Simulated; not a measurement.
The parent structure is GaN (space group Pnma, No. 62; a = 6.065 Å, b = 3.295 Å, c = 5.409 Å).

The values are results of PBE, PAW, 420 eV (without spin-orbit coupling), not measurements.

Base values:

| Item | Result |
|---|---|
| Gap character | direct at Γ |
| Gap between the host's bands | 1.61 eV |

Modification: 0.540 electrons added to each cell, a density of 5.0×10^21 cm⁻³, with a uniform compensating background at fixed cell and a 300 K Fermi–Dirac width.

Question: What does the calculation give for the largest internal atomic displacement, gap character, Fermi level from band edge and gap between the host's bands after the change?

Answer: The largest internal atomic displacement comes out as 0.013 Å; the gap character stays direct at Γ; the Fermi level relative to the doped band's edge (positive inside the band; to 0.05 eV) amounts to +2.15 eV; the gap between the host's bands shrinks by 0.17 eV, from 1.61 eV to 1.44 eV.

Carriers are added with a uniform compensating background; total energy and stress of such cells depend on the potential's zero and are not compared. Each relaxation kept the symmetry of its starting cell; stability was not tested. This is a hypothetical polymorph of GaN with four-coordinated atoms, relaxed at zero pressure before doping; real GaN is wurtzite at ambient pressure.
